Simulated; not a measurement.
Start of a relaxation of C3N on C3N (Bernal-like stacking: half of each layer's atoms face like atoms, C atop C and N atop N, and half face ring centres; symmetry holds this registry):

```
CELL_PARAMETERS angstrom
      4.85747     0.00000     0.00000
     -2.42873     4.20669     0.00000
      0.00000     0.00000    21.35000
ATOMIC_POSITIONS crystal
  C  0.33738 0.16869 0.42155
  C  0.16869 0.33738 0.42155
  C  0.83131 0.16869 0.42155
  C  0.66262 0.83131 0.42155
  C  0.83131 0.66262 0.42155
  C  0.16869 0.83131 0.42155
  N  0.33333 0.66667 0.42155
  N  0.66667 0.33333 0.42155
  C  0.67072 0.83536 0.57845
  C  0.50202 0.00405 0.57845
  C  0.16464 0.83536 0.57845
  C  0.99595 0.49798 0.57845
  C  0.16464 0.32928 0.57845
  C  0.50202 0.49798 0.57845
  N  0.66667 0.33333 0.57845
  N  0.00000 0.00000 0.57845
```

Computed with PBE+D3(BJ) (plane waves to 420 eV, PAW). Scalar-relativistic, without spin–orbit coupling. Its k-point mesh 9×9×1, Fermi–Dirac width 0.01 eV. A dipole correction is on.

Held fixed: the whole cell; free forces relaxed under 0.012 eV/Å.

**Question.** What does it relax into, and how much energy is released?

**Answer.** The energy falls by 0.135 eV, and the end has space group P-3m1, which the start had and the run cannot lower; the largest move of an atom within the cell is 0.024 Å (C9).

```
CELL_PARAMETERS angstrom
      4.85747     0.00000     0.00000
     -2.42873     4.20669     0.00000
      0.00000     0.00000    21.35000
ATOMIC_POSITIONS crystal
  C  0.33333 0.16666 0.42082
  C  0.16669 0.33337 0.42077
  C  0.83334 0.16666 0.42082
  C  0.66663 0.83331 0.42077
  C  0.83334 0.66667 0.42082
  C  0.16669 0.83331 0.42077
  N  0.33333 0.66667 0.42121
  N  0.66667 0.33333 0.42129
  C  0.66671 0.83335 0.57923
  C  0.50000 0.99999 0.57918
  C  0.16665 0.83335 0.57923
  C  0.00001 0.50000 0.57918
  C  0.16665 0.33329 0.57923
  C  0.50000 0.50000 0.57918
  N  0.66667 0.33333 0.57871
  N  0.00000 0.00000 0.57879
```
